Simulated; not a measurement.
BP-ML on MoS2 (MoS2 trigonal-prismatic (1H); BP-ML is planar boron phosphide; facing atoms over hollows or bridges; BP-ML a predicted or substrate-bound sheet, here free; layers strained to one cell), space group P3m1.

```yaml
crystal:
  lattice:
    - [3.15398, 0.00000, 0.00000]
    - [-1.57699, 2.73143, 0.00000]
    - [0.00000, 0.00000, 24.47000]
  atoms:
    - { symbol: S, position: [0.66667, 0.33333, 0.37013] }
    - { symbol: Mo, position: [0.33333, 0.66667, 0.43417] }
    - { symbol: S, position: [0.66667, 0.33333, 0.49820] }
    - { symbol: B, position: [0.00000, 0.00000, 0.62854] }
    - { symbol: P, position: [0.33333, 0.66667, 0.62801] }
```

Computed with PBE+D3(BJ) (plane waves to 420 eV, PAW). Spin–orbit coupling is left out; the runs are not spin-polarised; PBE gaps are too small against experiment. Its k-point mesh 12×12×1, Fermi–Dirac width 0.01 eV. A dipole correction is on.

Question: List the levels next to the gap at Γ of this cell's own (folded) zone, from the top of the valence band (the table ends after a fixed count of bands, which can cut a degenerate set).

Answer: 
```json
[
 {"band": "v4", "E − E_v (eV)": "-2.050"},
 {"band": "v3", "E − E_v (eV)": "-1.618"},
 {"band": "v2", "E − E_v (eV)": "-1.618"},
 {"band": "v1", "E − E_v (eV)": "-0.583"},
 {"band": "c1", "E − E_v (eV)": "2.232"},
 {"band": "c2", "E − E_v (eV)": "2.232"},
 {"band": "c3", "E − E_v (eV)": "2.466"},
 {"band": "c4", "E − E_v (eV)": "2.466"}
]
```
